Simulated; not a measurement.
**NaCl, response to strain**

Base system: NaCl in the rock salt structure (space group Fm-3m, No. 225).

```
NaCl
1.0
    0.00000     2.84777     2.84777
    2.84777     0.00000     2.84777
    2.84777     2.84777     0.00000
Na Cl
1 1
Direct
  0.00000   0.00000   0.00000
  0.50000   0.50000   0.50000
```

Cartesian axes are those of the cell as printed.

Strains are applied to the cell and any free atomic positions relax; under biaxial strain the out-of-plane vector relaxes too.

Method: PBE (PAW; 420 eV plane waves; without spin-orbit coupling).

| biaxial strain, plane normal [001], relaxed out of plane (%) | out-of-plane strain (%) |
|---|---|
| -3 | 1.63 |
| -2.5 | 1.34 |
| -2 | ? |
| -1.5 | 0.79 |
| -1 | 0.51 |
| -0.5 | 0.25 |
| 0 | 0.00 |

Q: Fit ε⊥ = −νε + γε² (strains in %) to the rows shown and predict the withheld row.

A: Least squares on the printed values gives ν = 0.50 (the biaxial Poisson response) and γ = 0.014 (largest residual 0.01 %); this predicts 1.06 %, and the run gives 1.06 %, in agreement.

No phonon test of stability was made.
